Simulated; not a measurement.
# How far PBE-D3(BJ) and r2SCAN+rVV10 part for ZrSe2, 2 layers

Take ZrSe₂ in the CdI2 type structure (space group P-3m1, No. 164; a = 3.735 Å, c = 6.032 Å; layered, stacked along the Cartesian z axis) as the base.

(Cell as relaxed with PBE-D3(BJ).)

Levels (PAW): PBE-D3(BJ) (420 eV, scalar-relativistic without spin-orbit coupling); r2SCAN+rVV10 (500 eV, no spin-orbit coupling).

Each level relaxes its own structure.

```tsv
base	PBE-D3(BJ)	r2SCAN+rVV10
volume per atom	24.29 Å³	25.61 Å³
lattice parameter a	3.735 Å	3.789 Å
band gap	zero	0.59 eV
```

The change: a free-standing slab of 2 layers (6 atoms, 3 a layer) is cut normal to the stacking axis, with 15 Å of vacuum and the in-plane cell relaxed.

```tsv
quantity	PBE-D3(BJ)	r2SCAN+rVV10
band gap	0.27 eV	…
smallest direct gap	1.06 eV	…
valence-band top at Γ (three highest levels, from the VBM)	0.00, 0.00, -0.13 eV	…
```

Task: What does r2SCAN+rVV10 give?

Result: 
- band gap, r2SCAN+rVV10: 0.76 eV
- smallest direct gap, r2SCAN+rVV10: 1.41 eV
- valence-band top at Γ (three highest levels, from the VBM), r2SCAN+rVV10: 0.00, 0.00, -0.09 eV

PBE-D3(BJ)'s band gap lies 0.49 eV below r2SCAN+rVV10's; PBE-D3(BJ)'s smallest direct gap lies 0.35 eV below r2SCAN+rVV10's. Neither level is exact; r2SCAN+rVV10 is the comparison here, not a measurement.

No phonon test of stability was made. The final runs are not spin-polarised. Gaps under 0.05 eV, about the width of the smearing, are given as zero. The zero or small gap of ZrSe2 can change with the level of theory.
